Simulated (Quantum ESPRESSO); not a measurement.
Quantum ESPRESSO run on La (P-1, 2 atoms in the cell): self-consistent single point.

Method of the run: PBE, GBRV 1.5 ultrasoft (PBE) pseudopotentials (plane waves; Quantum ESPRESSO).

```
La
1.0
    3.76095     0.00000     0.00000
   -1.88048     3.25708     0.00000
    0.00000     0.00000     6.10626
La
2
Direct
  0.32745   0.66718   0.24972
  0.67255   0.33282   0.75028
```

Reference input (self-consistent single point, DFT, PBE, plane waves, GBRV 1.5 ultrasoft (PBE) pseudopotentials): ecutwfc = 40 Ry; ecutrho = 200 Ry; occupations = smearing; smearing = fd; degauss = 0.0099958 Ry; potentials = {La: la_pbe_v1.uspp.F.UPF}; K_POINTS = automatic 7 7 4 0 0 0; conv_thr = 1e-10 Ry; mixing_beta = 0.7. This run's input differs from it in these lines:

```diff
@@ -15,4 +15,4 @@
     occupations = 'smearing'
-    smearing = 'fd'
-    degauss = 0.0099958
+    smearing = 'cold'
+    degauss = 0.0073499
 /
```

Log, with long lists cut:

```
     Self-consistent Calculation

     iteration #  1     ecut=    40.00 Ry     beta= 0.70

     Threshold (ethr) on eigenvalues was too large:
     Diagonalizing with lowered threshold

     negative rho (up, down):  1.155E-01 0.000E+00

     total energy              =    -205.12839446 Ry
     estimated scf accuracy    <       0.01164089 Ry

     iteration #  2     ecut=    40.00 Ry     beta= 0.70

     negative rho (up, down):  1.078E-01 0.000E+00

     total energy              =    -205.12989245 Ry
     estimated scf accuracy    <       0.00117568 Ry

     iteration #  3     ecut=    40.00 Ry     beta= 0.70

     negative rho (up, down):  1.065E-01 0.000E+00

     total energy              =    -205.12939175 Ry
     estimated scf accuracy    <       0.01123357 Ry

   [... 7 blocks of this kind left out ...]

     iteration # 11     ecut=    40.00 Ry     beta= 0.70

     negative rho (up, down):  1.037E-01 0.000E+00

     total energy              =    -205.13057519 Ry
     estimated scf accuracy    <          5.8E-10 Ry

     iteration # 12     ecut=    40.00 Ry     beta= 0.70

     negative rho (up, down):  1.037E-01 0.000E+00
     End of self-consistent calculation

     the Fermi energy is    11.1353 ev

!    total energy              =    -205.13057519 Ry
     estimated scf accuracy    <          5.5E-12 Ry
     smearing contrib. (-TS)   =      -0.00070325 Ry
     internal energy E=F+TS    =    -205.12987194 Ry

     convergence has been achieved in  12 iterations

     negative rho (up, down):  1.037E-01 0.000E+00

     Forces acting on atoms (cartesian axes, Ry/au):

     atom    1 type  1   force =    -0.00079977    0.00018783    0.00005184
     atom    2 type  1   force =     0.00079977   -0.00018783   -0.00005184

     Total force =     0.001164     Total SCF correction =     0.000010

     negative rho (up, down):  1.037E-01 0.000E+00
          total   stress  (Ry/bohr**3)                   (kbar)     P=        4.59
   0.00000540   0.00000379   0.00000011            0.79        0.56        0.02
   0.00000379   0.00000713  -0.00000002            0.56        1.05       -0.00
   0.00000011  -0.00000002   0.00008114            0.02       -0.00       11.94

   JOB DONE.
```

The run converged in 12 iterations. Against the reference run the free energy rises by 72.9 meV/atom, the pressure goes from 0.60 to 0.46 GPa and the largest force goes from 0.006 to 0.021 eV/Å.

The starting cell was generated: these elements placed on a structure prototype, without a prior relaxation; it need not be a known phase or ordering of this composition. Its atoms were displaced at random from the sites of space group no. 194.

Cost on one core of a shared machine: roughly 2 min.
